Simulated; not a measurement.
Consider Ge in the diamond structure (space group Fd-3m, No. 227; a = 5.7617 Å). Axes: x, y, z lie along the cube axes.

All numbers come from an electronic-structure code, PBE, PAW, cutoff 420 eV, scalar-relativistic without spin-orbit coupling.

Base values:

- Volume per atom = 23.91 Å³
- Pressure = 0.0 GPa

One thing is altered: biaxial strain −2.50 %, plane normal [111], relaxed out of plane (Cartesian); in-plane vectors clamped, the third vector and the atoms free.

Problem. What happens to the volume per atom?

Solution. The volume per atom drops by 0.97 Å³ (23.91 Å³ → 22.94 Å³).

Problem. Estimate the effect on the energy relative to the base.

Solution. The energy increases by 15 meV/atom.

Problem. Estimate the effect on the pressure.

Solution. The pressure (mean of the normal stresses, compression positive) goes from zero to 2.7 GPa.

No phonon test of stability was made.
